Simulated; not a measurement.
Output of an unnamed-code run (abridged):

```
WARN dft: RAYON_NUM_THREADS=1 ignored (pool sized by the plan → 1); use --threads N
basis.fft_grid_basis auto: the FFT boxes are laid along the combinations [[1, 0, 1], [0, 1, 1], [0, 0, 1]] of the cell's own vectors, 3.537, 3.537 and 6.624 Å …
Pseudopotentials: kind: paw
Pseudopotential: Ca, paw, valence charge 10
Pseudopotential: Co, paw, valence charge 17
Pseudopotential: N, paw, valence charge 5
Crystal: 5 atoms, lattice volume = 76.728 Å³
Basis set: ecut = 420 eV, 1453 PW (Γ), FFT grids on a1+a3, a2+a3, a3, exchange–correlation on 48×48×90 points (8 copies of the dense FFT grid, shifted against one another)
Bands: 30, of which v1, the nominal top of the filled ones, is band 24 counted from 1 (23 counted from 0)
Symmetry: 8 space group operations
Space group: I4mm (ITA 107), of the structure as read, at distance tolerance 4.2e-5 Å
Magnetic group: BNS 107.227 (UNI 887), of the structure as read, at distance tolerance 4.2e-5 Å
k-points: 59 of 512 (time reversal used)
PAW frozen core: Ca, regenerated for the run's functional, and the local potential with it
PAW frozen core: Co, regenerated for the run's functional, and the local potential with it
PAW frozen core: N, regenerated for the run's functional, and the local potential with it
Initial density: superposition of atomic densities (chi_scale 0.1, normalization cell, long waves kept (reshape's long-wave potential 0.04 eV rms))
Starting moments: Σ|m| = 3 μB on 1 of 5 sites
Initial wavefunctions: pseudopotential atomic-orbital guess
Eigensolver: davidson
Functional: x = pbesol(κ = 0.804, μ = 0.12345679012345678), c = pbesol(β = 0.046)
SCF iter   1: F=—  HF=-9444.031007 eV  |F-HF|=—  |Δ(HF+E_count)|=         —  Δρ=7.78e-2 (↑7.78e-2 ↓7.20e-2)  dr2=1.90e1  dr2_m=8.69e-2  M=2.968 μB ∫|m|=3.209 μB  β_m=0.30  ethr=3.10e-3  ⟨swp⟩=8.7  Hψ=18367  notcnv=0
Mixer restart at iter 1: flushing history
all-band conjugate gradients solve this SCF's bands
preconditioner: auto → Kerker (q_TF=auto, 2.514 Å⁻¹)
spin=Collinear: Kerker preconditioning applied to the charge; magnetization (m = ρ↑ − ρ↓) channel mixes plain (no charge-response kernel on spin).
SCF iter   2: F=—  HF=-9440.920568 eV  |F-HF|=—  |Δ(HF+E_count)|=    3.11e0  Δρ=2.67e-2 (↑2.67e-2 ↓2.55e-2)  dr2=3.51e0  dr2_m=1.32e-1  M=2.893 μB ∫|m|=3.049 μB  β_m=0.34  ethr=3.10e-3  ⟨swp⟩=3.2  Hψ=8615  notcnv=0
   [... lines left out ...]
SCF iter  14: F=—  HF=-9440.914835 eV  |F-HF|=—  |Δ(HF+E_count)|=   1.02e-8  Δρ=1.85e-5 (↑7.75e-6 ↓1.85e-5)  dr2=1.67e-7  dr2_m=1.06e-7  M=2.087 μB ∫|m|=2.270 μB  β_m=0.97  ethr=2.71e-9  ⟨swp⟩=2.0  Hψ=4226  notcnv=0  defer=28
SCF iter  15: F=—  HF=-9440.914835 eV  |F-HF|=—  |Δ(HF+E_count)|=   2.62e-8  Δρ=1.25e-5 (↑3.14e-6 ↓1.25e-5)  dr2=7.82e-8  dr2_m=4.00e-8  M=2.087 μB ∫|m|=2.270 μB  β_m=0.98  ethr=3.55e-10  ⟨swp⟩=2.1  Hψ=4417  notcnv=0  defer=28
SCF iter  16: F=—  HF=-9440.914835 eV  |F-HF|=—  |Δ(HF+E_count)|=   3.32e-9  Δρ=4.23e-6 (↑7.22e-7 ↓4.23e-6)  dr2=1.64e-8  dr2_m=2.41e-9  M=2.087 μB ∫|m|=2.270 μB  β_m=0.99  ethr=1.66e-10  ⟨swp⟩=1.7  Hψ=4133  notcnv=0  defer=28
SCF iter  17: F=-9440.914835 eV  HF=-9440.914835 eV  |F-HF|=3.13e-10  |Δ(HF+E_count)|=   1.23e-9  Δρ=9.12e-7 (↑9.12e-7 ↓5.33e-7)  dr2=5.38e-10  dr2_m=2.86e-10  M=2.087 μB ∫|m|=2.270 μB  ethr=3.50e-11  ⟨swp⟩=3.9  Hψ=11662  notcnv=0
SCF 1 converged in 17 iterations: F = -9440.914835 eV  dr2 = 5.38e-10
the search or the solves at the SCF's close seem to have found levels that the self-consistency loop had missed (the run counts 1) …
SCF converged after 17 iterations
Magnetization: 2.0867 μB (24.5433 up, 22.4567 down)
Absolute magnetization: 2.2721 μB (∫|ρ↑−ρ↓|, with the PAW one-centre terms)
Spin contamination: 0.0479 ħ² per cell (⟨S²⟩ above its minimum at these occupations)
Per-site moments (μB) at R_I (Å): [(0.019340272812100195, 1.0323171262898676), (0.020027286546695083, 1.0151389875000003), (1.4814151838570568, 0.728691975), (0.10889599807277868, 0.728691975), (0.10814382980592954, 0.7286919750000003)]
Free energy (F): -9440.914835 eV
Harris-Foulkes:  -9440.914835 eV  (|F-HF|=3.13e-10)
Internal energy: -9440.812818 eV  (E = F + TS)
E sigma→0 (E₀):  -9440.863826 eV
Entropy (-TS):   -0.102018 eV (-20.404 meV/atom)
Fermi energy:    8.970432 eV
--- Per-component energies (eV) ---
  E_band       = -610.705321
  E_kinetic    = 1266.599683
  E_local      = -5806.416771  (includes V_loc(G=0)·N_el)
  E_nonlocal   = 674.751804
  E_hartree    = 2300.903647
  E_xc         = -547.813708
  E_vxc        = -696.342882  (∫ρ·V_xc dr)
  E_paw        = -3398.592567  (= ΣΔE_a)
  E_vpaw       = -651.105989  (= ΣTr[D̂ρ^β])
  E_aug_tail   = 0.000201  (compensation charges beyond the density's cutoff)
  E_ewald      = -3930.727312
  E_core_change = 0.482206  (= ΣΔE_core)
  E_smearing   = -0.102018  (= −TS)
  E_closure    = -0.000000  (closes the sum)
  Σ components = -9440.914835   (vs F -9440.914835, Δ=0.00e0)
--- Forces (eV/Å), atoms counted from 1 ---
  atom   1  Ca    -0.00000000    -0.00000000     0.02492820
  atom   2  Ca     0.00000000    -0.00000000    -0.20881276
  atom   3  Co     0.00000000    -0.00000000     0.11224937
  atom   4  N     -0.00000000     0.00000000    -0.31497863
  atom   5  N      0.00000000     0.00000000     0.38661482
  max |Σ_I F_I| component: 9.98e-7 eV/Å
--- Stress (GPa, compression-positive) ---
       -2.331253       0.000000      -0.000000
        0.000000      -2.331253       0.000000
       -0.000000      -0.000000      -6.401746
  P = ⅓ Tr σ = -3.6881 GPa (-36.881 kbar)
  The stress holds the Pulay correction. Without it, at fixed plane waves, as pw.x and ABINIT print it: P = -3.9798 GPa
--- Band table (eV; the first three rows and the last of 118) ---
  k-point 0 ↑: bands = ["-86.8549", "-50.9658", "-49.8773", "-49.8773", "-30.1624", "-30.0923", "-11.5343", "-11.2279", "-11.2279", "-11.2247", "-11.1177", "-11.1177", "-4.6711", "-3.7828", "4.2684", "5.4450", "5.4450", "5.9572", "6.6586", "7.3743", [...]
  k-point 1 ↑: bands = ["-86.8549", "-50.9658", "-49.8776", "-49.8776", "-30.1526", "-30.0894", "-11.5244", "-11.3349", "-11.2654", "-11.1876", "-11.1585", "-11.1458", "-4.4939", "-3.6424", "4.2943", "5.2320", "5.3531", "6.1186", "6.6658", "7.3159", [...]
  k-point 2 ↑: bands = ["-86.8549", "-50.9657", "-49.8782", "-49.8782", "-30.1300", "-30.0819", "-11.5175", "-11.4069", "-11.3555", "-11.2847", "-11.2136", "-11.1606", "-4.2339", "-3.4634", "4.4327", "4.8965", "5.1746", "6.1046", "6.6880", "7.1940", [...]
  k-point 58 ↓: bands = ["-84.9101", "-48.8653", "-48.0836", "-48.0836", "-30.1385", "-30.0763", "-11.4474", "-11.2887", "-11.2053", "-11.2053", "-11.0867", "-11.0867", "-4.2067", "-3.7893", "5.1704", "6.2271", "6.6952", "6.6952", "6.7078", [...]
```

The structure:

```xyz
5
Lattice="-1.7685 1.7685 6.1333 1.7685 -1.7685 6.1333 1.7685 1.7685 -6.1333" Properties=species:S:1:pos:R:3 pbc="T T T"
Ca     0.0000     0.0000     4.2775
Ca     0.0000     0.0000     8.0392
Co     0.0000     0.0000     0.0000
N      0.0000     0.0000     1.7665
N      0.0000     0.0000    10.5002
```
Moments meant for the start (each program seeds them in its own way; μB, in the order of the atoms Ca Ca Co N N): 0.0 0.0 3.0 0.0 0.0.

Q: Reconstruct the input of this run.

A: Other spellings and defaults could give the same log, and not every line can be read from it. The input that was run (DFT, PBEsol, plane waves, default PAW files made with PBE):

Unnamed-code input:
```yaml
crystal:
  lattice:
    - [-1.768468, 1.768468, 6.133344]
    - [1.768468, -1.768468, 6.133344]
    - [1.768468, 1.768468, -6.133344]
  atoms:
    - { symbol: Ca, position_ang: [-0.000000, 0.000000, 4.277468] }
    - { symbol: Ca, position_ang: [0.000000, -0.000000, 8.039219] }
    - { symbol: Co, position_ang: [0.000000, 0.000000, 0.000000], spin: 3.0 }
    - { symbol: N, position_ang: [-0.000000, 0.000000, 1.766526] }
    - { symbol: N, position_ang: [0.000000, -0.000000, 10.500162] }
basis:
  ecutwfc: 420.0
kpoints:
  mp_grid:
    grid: [8, 8, 8]
hamiltonian:
  xc: pbesol
  pseudopotentials:
    kind: paw
magnetization:
  spin_polarized: true
scf:
  occupations:
    method: fermi_dirac
    width: 0.1
output:
  forces: true
  eigenvalues: true
  stress: true
```

The starting cell comes from a database of computed structures (which also holds hypothetical and non-ambient phases and stackings), without a prior relaxation at this level. Its lattice was rescaled by up to half a per cent. One atom was moved a little off its site on purpose. With one magnetic atom in the cell only a parallel order is possible. With a pressure of about -4 GPa the cell is away from its equilibrium volume at this level. The unnamed code's pressure includes its estimate of the finite-basis (Pulay) stress.

The unnamed code is a quantum-chemistry and plane-wave program.
